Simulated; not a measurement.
Base system: an 18-atom supercell of TiSi$_{2}$ (space group Cmcm, No. 63) at its relaxed geometry.

```yaml
crystal:
  lattice:
    - [1.77307, -6.78170, -3.57984]
    - [7.09229, 0.00000, -3.57984]
    - [-1.77307, -6.78170, 3.57984]
  atoms:
    - { symbol: Si, position: [0.77416, 0.58333, 0.10749] }
    - { symbol: Si, position: [0.10749, 0.91667, 0.77416] }
    - { symbol: Si, position: [0.44083, 0.25000, 0.44083] }
    - { symbol: Si, position: [0.22584, 0.41667, 0.89251] }
    - { symbol: Si, position: [0.55917, 0.75000, 0.55917] }
    - { symbol: Si, position: [0.89251, 0.08333, 0.22584] }
    - { symbol: Si, position: [0.08361, 0.58333, 0.41695] }
    - { symbol: Si, position: [0.41695, 0.91667, 0.08361] }
    - { symbol: Si, position: [0.75028, 0.25000, 0.75028] }
    - { symbol: Si, position: [0.91639, 0.41667, 0.58305] }
    - { symbol: Si, position: [0.24972, 0.75000, 0.24972] }
    - { symbol: Si, position: [0.58305, 0.08333, 0.91639] }
    - { symbol: Ti, position: [0.43652, 0.58333, 0.76985] }
    - { symbol: Ti, position: [0.76985, 0.91667, 0.43652] }
    - { symbol: Ti, position: [0.10319, 0.25000, 0.10319] }
    - { symbol: Ti, position: [0.56348, 0.41667, 0.23015] }
    - { symbol: Ti, position: [0.89681, 0.75000, 0.89681] }
    - { symbol: Ti, position: [0.23015, 0.08333, 0.56348] }
```

Calculations: Kohn–Sham DFT with the PBE functional, run with PAW and 420 eV plane waves, no spin-orbit coupling.

Base values:

- Pressure: 0.0 GPa
- Mean distance from the defect site to its nearest host atoms: 4.54 bohr

Now apply this change: a neutral Si vacancy, atoms relaxed at fixed cell, starting from a slightly rattled geometry.

Problem. What does the calculation give for the pressure, mean distance from the defect site to its nearest host atoms and largest displacement of a host atom from its site in the perfect cell after the change?

Solution. The pressure goes from zero to -1.6 GPa; the mean distance from the defect site to its nearest host atoms decreases by 0.52 bohr (4.54 bohr → 4.02 bohr); the largest displacement of a host atom from its site in the perfect cell comes out as 0.28 Å.

In so small a cell the defect repeats every few ångströms: this is an ordered compound, not a dilute defect. All final runs are without spin polarisation. The defect cell is not spin-polarised.
